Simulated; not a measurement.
Consider CsPbBr3 in the cubic perovskite structure (space group Pm-3m, No. 221; a = 6.003 Å). Axes: x, y, z lie along the cube axes.

All numbers come from plane-wave PAW DFT at the PBE level (unnamed code 420 eV), no spin-orbit coupling, earlier PAW set.

Perturbation: uniaxial strain ε_zz = +5.95 %, all other strain components held at zero, atoms relaxed at fixed cell.

**Question.** Predict the stress tensor and what it implies for the stiffness.

**Answer.** Stress of the strained cell less that of the base (GPa, compression positive):
```
  -0.35    0.00    0.00
   0.00   -0.35    0.00
   0.00    0.00   -1.76
```

Then −Δσ_ii/ε with ε = 0.0595 gives secant stiffness values (nonlinear terms included at this strain): C33 ≈ 30 GPa, C13 ≈ 5.8 GPa and C23 ≈ 5.8 GPa.

As a check, the harmonic strain energy −½ V₀ Δσ:ε is 14 meV/atom; the computed energy rise is 16 meV/atom.

Stability against distortions was not tested. Many cubic perovskites are stable only at high temperature; tilts and polar distortions were not tested. This is not the structure that CsPbBr3 has at room temperature and ambient pressure.
